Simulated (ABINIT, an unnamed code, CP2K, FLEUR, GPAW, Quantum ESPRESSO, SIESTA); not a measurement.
# Code comparison for RuO2 (P4_2/mnm, 6 atoms in the cell)

Self-consistent single point.

```xyz
6
Lattice="4.4327 0.0000 0.0000 0.0000 4.4327 0.0000 0.0000 0.0000 3.0768" Properties=species:S:1:pos:R:3 pbc="T T T"
Ru     2.2164     2.2164     1.5384
Ru     0.0000     0.0000     0.0000
O      3.5703     0.8624     1.5384
O      0.8624     3.5703     1.5384
O      1.3539     1.3539     0.0000
O      3.0788     3.0788     0.0000
```

All programs got the same cell, k-point mesh and kind of occupations (in the unnamed code's words: kpoints.mp_grid.grid = 6 6 9; scf.occupations.method = gaussian; scf.occupations.width = 0.0073 Ry); potentials, basis and cutoffs are each program's usual ones.

```
code                                                                                                                                model  pressure (GPa)  largest force (eV/Å)  k-points           cutoff
----------------  -----------------------------------------------------------------------------------------------------------------------  --------------  --------------------  --------  ---------------
GPAW                                                                                         PBE, GPAW PAW datasets PBE (gpaw-data 1.0.1)               –                 0.028        50           950 eV
FLEUR                                                                        PBE, all-electron FLAPW (FLEUR), scalar-relativistic valence               –                 0.049        50  Kmax 4.7 1/bohr
CP2K                                                              PBE, GPW, DZVP-MOLOPT-SR-GTH basis, GTH-PBE potentials (GTH_POTENTIALS)           18.08                 0.074       164      grid 500 Ry
Quantum ESPRESSO                                                                           PBE, GBRV 1.5 ultrasoft (PBE) pseudopotentials           16.22                 0.032        50            40 Ry
unnamed                                                                                                            PBE, default PAW files           14.88                 0.031        50          30.9 Ry
ABINIT                                                           PBE, norm-conserving pseudopotentials (PseudoDojo nc-sr-05 PBE standard)           15.54                 0.035        50            42 Ha
SIESTA            GGA PBE, numerical atomic orbitals DZP, PseudoDojo PBE standard norm-conserving potentials (rewritten from UPF to PSML)           21.47                 0.043       168      grid 350 Ry
```

A dash marks a value that a program does not give, or that is left out as unsure.

The spread over the programs that give each value: pressure within 6.59 GPa; largest force within 0.046 eV/Å.

The starting cell comes from a database of computed structures (which also holds hypothetical and non-ambient phases and stackings), without a prior relaxation at this level. Its lattice was rescaled by a random factor within 2.5 % of one. On the unnamed code's run: Spin polarisation is off. In the base run, with a pressure of about 16 GPa the cell is away from its equilibrium volume at this level.

Question: Why do the programs differ, and what cannot be compared?

Answer: Differences of this kind can come from the potentials, where these differ, and from what each basis and cutoff leave unconverged. The valence holds different numbers of electrons (GPAW 56, FLEUR 52, CP2K 56, Quantum ESPRESSO 56, the unnamed code 56, ABINIT 56, SIESTA 56). The zero of total energies and Fermi levels follows the potentials and each program's conventions, so they are not compared here. CP2K and SIESTA use small atom-centred bases, whose incompleteness enters pressures, forces and empty levels differently from a plane-wave cutoff. FLEUR treats all electrons, but the usual bases taken here (sphere radii, linearisation, local orbitals, empty states) were not tested for convergence, so the values are no reference for the others. The unnamed code's pressure is given at a fixed set of plane waves, as the other plane-wave codes print theirs; with its correction for the finite basis it is 15.70 GPa (the shift of 0.82 GPa shows how far the cutoff is from converged). The unnamed code's smearing width was typed in Ry to four decimals, so it matches the others to a few per cent. The pressure of GPAW is left out: its cutoff lies under the one at which its stress was checked. The programs reduce the same mesh by symmetry to different extents, which changes the work and not the result. In the pressure, CP2K (by 2.54) and SIESTA (by 5.94) lie more than 1 GPa from the median of the plane-wave programs. In the force vectors, CP2K (by 0.105) lies more than 0.08 eV/Å from the median of the plane-wave programs.

Keys are those of the unnamed code.
